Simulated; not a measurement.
BeSe under load (space group I-4m2), PBEsol with spin-orbit coupling, rigid bands. Condition of this run: biaxial stress xx = yy = -1 GPa (compression positive) (the target of the relaxation). Band gap 2.26 eV, N_c = 6.91e18 cm⁻³ and N_v = 1.13e19 cm⁻³ at 300 K, conductivity masses along x (a = (0.00, 2.58, 2.55) Å; b = (2.58, 0.00, 2.55) Å; c = (2.58, 2.58, 0.00) Å) of 0.282 mₑ (electrons) and 0.601 mₑ (holes). Take k_BT = 0.02585 eV.

Question: A film of it is 5 nm thick, with its normal along the direction named. Estimate the confinement energies in an infinite well.

Answer: ħ²π²/(2m t²) = 0.376 eV·nm²/(m/mₑ × t²) gives 53.3 meV for electrons and 25.0 meV for holes, so the gap would widen to about 2.34 eV. Finite barriers and nonparabolic bands lower this, and with several valleys or bands the heaviest mass along the normal sets the lowest level, not this average.

Question: Find the intrinsic carrier density and the intrinsic Fermi level.

Answer: n_i = √(N_c N_v) exp(−E_g/2k_BT) = 8.84e18 × exp(−43.71) = 9.2e-1 cm⁻³. The level lies (k_BT/2) ln(N_v/N_c) = 6 meV from mid-gap (positive towards the conduction band). Each 0.1 eV added to the gap lowers n_i by a factor of 6.9.

Question: What built-in voltage has an abrupt junction with N_A = 1e16 and N_D = 1e17 cm⁻³, all dopants ionised?

Answer: V_bi = E_g/e − (k_BT/e) ln(N_c N_v/(N_A N_D)) = 2.26 − 0.02585 × 11.27 = 1.97 V, for the computed gap.

Rigid bands with the computed gap; masses take one relaxation time for all states.
